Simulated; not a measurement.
Take BN in the wurtzite structure (space group P6_3mc, No. 186) as the base.

```yaml
crystal:
  lattice:
    - [2.55452, 0.00000, 0.00000]
    - [-1.27726, 2.21228, 0.00000]
    - [0.00000, 0.00000, 4.22456]
  atoms:
    - { symbol: B, position: [0.33333, 0.66667, 0.00019] }
    - { symbol: B, position: [0.66667, 0.33333, 0.50019] }
    - { symbol: N, position: [0.33333, 0.66667, 0.37481] }
    - { symbol: N, position: [0.66667, 0.33333, 0.87481] }
```

Cartesian axes are those of the cell as printed.

Computed with PBE/PAW, without spin-orbit coupling.

Strains are applied to the cell and any free atomic positions relax; under biaxial strain the out-of-plane vector relaxes too.

One change was made to it. Results:

The pressure (mean of the normal stresses, compression positive) goes from zero to -40.6 kbar; the shortest interatomic distance goes up by 0.008 Å to 1.575 Å; the electron mass goes from 0.31 mₑ along c, 0.51 mₑ across (at K) to 0.31 mₑ out of plane, 0.52 mₑ in plane (at K); the width of the top valence band falls by 0.12 eV (5.37 eV → 5.25 eV).

Which of these changes matches the shifts?
A) biaxial strain +1.80 %, plane normal [001], relaxed out of plane
B) biaxial strain +3.00 %, plane normal [001], relaxed out of plane
C) biaxial strain +2.40 %, plane normal [001], relaxed out of plane
D) biaxial strain +0.60 %, plane normal [001], relaxed out of plane

D, biaxial strain +0.60 %, plane normal [001], relaxed out of plane. For comparison, the electron mass in two of the other runs: biaxial strain +3.00 %, plane normal [001], relaxed out of plane gives 0.30 mₑ out of plane, 0.54 mₑ in plane (at K); biaxial strain +1.80 %, plane normal [001], relaxed out of plane gives 0.31 mₑ out of plane, 0.53 mₑ in plane (at K).

The levels and masses belong to the bands next to the band gap. Masses are band curvatures over ±0.01 Å⁻¹ around the edge. Stability against distortions was not tested.
